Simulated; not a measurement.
Consider interstitial Cu in beta Si3N4, charge state +1. The step: a direct jump of one Cu atom; the atom moves 1.46 Å along (0.00, 0.00, -0.50) of the unit cell; the moving atom starts with neighbours N at 2.23, N at 2.26, N at 2.28, 2 N at 2.85, 3 N at 2.87, N at 2.87; 2 Si at 2.73, Si at 2.74 Å and ends with N at 2.22, N at 2.26, N at 2.27, 2 N at 2.85, 2 N at 2.87, 2 N at 2.87; 2 Si at 2.73, Si at 2.74 Å. A PBE band (plane-wave PAW, the Γ point alone, 84 host sites, 17 SCF runs with any check of the saddle's order, static, no finite-size correction) gives a forward barrier of 0.14 eV. The saddle point's order was not checked, and it lies on a symmetry element of the cell, where a band can be held. The charge state is imposed; whether it is stable for some Fermi level was not computed. Sites that were not tried may lie lower.

Single points at the band's start and saddle point can refine it. Rough cost of one point, in units of the band's mean SCF on the same machine:

```csv
Level,Cost of one point
"PBE, a 2×2×2 k-point mesh shifted by half a step along c",about 6
"r2SCAN at 500 eV, the Γ point alone",about 2
```

### Question
Which of these move the barrier by more than 0.1 eV, and how far does each move it?

### Answer
Not one does. PBE, a 2×2×2 k-point mesh shifted by half a step along c: -0.01 eV; r2SCAN at 500 eV, the Γ point alone: -0.02 eV. Each functional is compared with PBE at the same k-points.

The program is a quantum-chemistry and plane-wave code.
